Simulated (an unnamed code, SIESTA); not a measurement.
An unnamed-code input for a self-consistent single point of Zn2GeS3 (P3m1, 6 atoms in the cell) (DFT, PBEsol, plane waves, PAW files made with PBE):

Unnamed-code input:
```yaml
# Zn2GeS3
crystal:
  lattice:
    - [3.780860, 0.000000, 0.000000]
    - [-1.890430, 3.274320, 0.000000]
    - [0.000000, 0.000000, 10.322232]
  atoms:
    - { symbol: Zn, position_ang: [1.890432, 1.091439, 3.628677] }
    - { symbol: Zn, position_ang: [-0.000002, 2.182881, 6.690871] }
    - { symbol: Ge, position_ang: [0.000000, 0.000000, 10.322026] }
    - { symbol: S, position_ang: [0.000000, 0.000000, 2.938533] }
    - { symbol: S, position_ang: [1.890432, 1.091439, 6.032932] }
    - { symbol: S, position_ang: [-0.000002, 2.182881, 9.095332] }
basis:
  ecutwfc: 30.9 Ry
kpoints:
  mp_grid: { grid: [9, 9, 3] }
hamiltonian:
  xc: pbesol
  pseudopotentials: { paw: { folder: ./paw }, kind: paw }
scf:
  occupations: { method: fixed }
output:
  forces: true
  eigenvalues: true
  stress: true
```

**Question.** Translate this input to SIESTA.

**Answer.** This is the input that was run; spellings and numerical settings could be chosen otherwise.

```
# files in the folder: Zn.psml Ge.psml S.psml (PseudoDojo PBEsol standard)
SystemName  Zn2GeS3
SystemLabel siesta

NumberOfAtoms                6
NumberOfSpecies              3
%block ChemicalSpeciesLabel
  1 30 Zn
  2 32 Ge
  3 16 S
%endblock ChemicalSpeciesLabel
LatticeConstant              1.0 Ang
%block LatticeVectors
     3.780860000    0.000000000    0.000000000
    -1.890430000    3.274320000    0.000000000
     0.000000000    0.000000000   10.322232000
%endblock LatticeVectors
AtomicCoordinatesFormat      Bohr
%block AtomicCoordinatesAndAtomicSpecies
     3.572398530    2.062520619    6.857206551  1
    -0.000003572    4.125047425   12.643913314  1
     0.000000000    0.000000000   19.505801351  2
     0.000000000    0.000000000    5.553022589  3
     3.572398530    2.062520619   11.400588669  3
    -0.000003572    4.125047425   17.187685556  3
%endblock AtomicCoordinatesAndAtomicSpecies

XC.functional                GGA
XC.authors                   PBEsol
PAO.BasisSize                DZP
PAO.EnergyShift              0.01 Ry
MeshCutoff                   300 Ry
%block kgrid.MonkhorstPack
    9   0   0  0.0
    0   9   0  0.0
    0   0   3  0.0
%endblock kgrid.MonkhorstPack
OccupationFunction           FD
ElectronicTemperature        10 K

MaxSCFIterations             150
SCF.Mixer.Method             Pulay
SCF.Mixer.Weight             0.25
SCF.Mixer.History            6
SCF.DM.Tolerance             1.0E-04
Diag.ParallelOverK           true
WriteForces                  true
Charge.Mulliken              end
```

Basis settings and potentials, where a program has them, do not carry over. This input uses DFT, GGA PBEsol, numerical atomic orbitals DZP, PseudoDojo PBEsol standard norm-conserving potentials (rewritten from UPF to PSML).

The starting cell comes from a database of computed structures (which also holds hypothetical and non-ambient phases and stackings), without a prior relaxation at this level. For this run, on top of that: lattice scaled by 0.98.
